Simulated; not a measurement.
Consider GaP in the zinc blende structure (space group F-43m, No. 216; a = 5.506 Å). Axes: x, y, z lie along the cube axes.

(Cell as relaxed with PBE.)

Levels (PAW, earlier PAW set): PBE (420 eV, scalar-relativistic without spin-orbit coupling); PBEsol (420 eV, spin-orbit coupling left out).

Each level relaxes its own structure.

```
base                      PBE    PBEsol
-------------------  --------  --------
volume per atom      20.87 Å³  20.11 Å³
lattice parameter a   5.506 Å   5.439 Å
band gap              1.58 eV   1.45 eV
```

One thing is altered: biaxial strain −3.68 %, plane normal [111], relaxed out of plane (Cartesian); in-plane vectors clamped, the third vector and the atoms free.

| quantity | PBE | PBEsol |
|---|---|---|
| pressure (mean of the normal stresses, compression positive) | 5.15 GPa | 5.47 GPa |
| valence-band top at Γ (three highest levels, from the VBM) | 0.00, 0.00, -0.50 eV | 0.00, 0.00, -0.56 eV |
| valley order (the lowest conduction-band minima on the path, energy above the VBM, named in the base's zone) | X along [100] 1.21 eV; L along [1-11] 1.39 eV; Γ 1.68 eV; L along [111] 2.16 eV | X along [100] 0.97 eV; L along [1-11] 1.37 eV; Γ 1.80 eV; L along [111] 2.19 eV |
| out-of-plane strain | +1.66 % | +1.81 % |

PBE's pressure lies 0.32 GPa below PBEsol's; both order the valleys alike; PBE's out-of-plane strain lies 0.156 % below PBEsol's. Neither level is exact; PBEsol is the comparison here, not a measurement.

Stability against distortions was not tested.
